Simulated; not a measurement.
The reference is BeSe in the zinc blende structure (space group F-43m, No. 216).

```yaml
crystal:
  lattice:
    - [0.00000, 2.58091, 2.58091]
    - [2.58091, 0.00000, 2.58091]
    - [2.58091, 2.58091, 0.00000]
  atoms:
    - { symbol: Se, position: [0.75000, 0.75000, 0.75000] }
    - { symbol: Be, position: [0.00000, 0.00000, 0.00000] }
```

Cartesian axes are those of the cell as printed.

Level of theory: r2SCAN (PAW, scalar-relativistic without spin-orbit coupling).

Base values:

```
Item                                  Result
---------------------  ---------------------
Valence-band top at Γ    0.00, 0.00, 0.00 eV
Valley order           X along ⟨100⟩ 3.12 eV
Smallest direct gap                  5.04 eV
```

The change: strain tensor (xx, yy, zz, yz, xz, xy) = (−0.44, +0.03, −0.36, −0.31, −0.26, +0.06) %; the atoms relax in the strained cell.

**Question.** What happens to the energy relative to the base, valence-band top at Γ, valley order and smallest direct gap?

**Answer.** The energy rises by 0.6 meV/atom; the valence-band top at Γ (three highest levels, from the VBM) goes from 0.00, 0.00, 0.00 eV to 0.00, -0.03, -0.07 eV; the valley order (the lowest conduction-band minima on the path, energy above the VBM, named in the base's zone) becomes X along [100] 3.06 eV; X along [001] 3.07 eV; X along [010] 3.10 eV (base: X along ⟨100⟩ 3.12 eV); the smallest direct gap goes up by 0.02 eV, from 5.04 eV to 5.06 eV.

Stability against distortions was not tested.
